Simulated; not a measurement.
ScCuO2 (space group P6_3/mmc, No. 194)

```xyz
8
Lattice="3.2028 0.0000 0.0000 -1.6014 2.7737 0.0000 0.0000 0.0000 11.2844" Properties=species:S:1:pos:R:3 pbc="T T T"
Sc     0.0000     0.0000     0.0000
Sc     0.0000     0.0000     5.6422
Cu     1.6014     0.9246     8.4633
Cu     0.0000     1.8492     2.8211
O      0.0000     1.8492     4.6326
O      1.6014     0.9246     6.6519
O      1.6014     0.9246    10.2748
O      0.0000     1.8492     1.0097
```

The values are results of plane-wave PAW DFT at the PBEsol level (unnamed code 420 eV), no spin-orbit coupling, not measurements. Settings: 12×12×3 k-points, 0.05 eV Fermi–Dirac smearing.

- Volume per atom = 12.53 Å³
- Density = 4.65 g/cm³
- Band gap = 2.33 eV, direct at M
- Total energy = -2456.592 eV/atom (σ→0; compares only within this code and set-up)

No phonon test of stability was made. No Hubbard U is applied. All final runs are without spin polarisation.
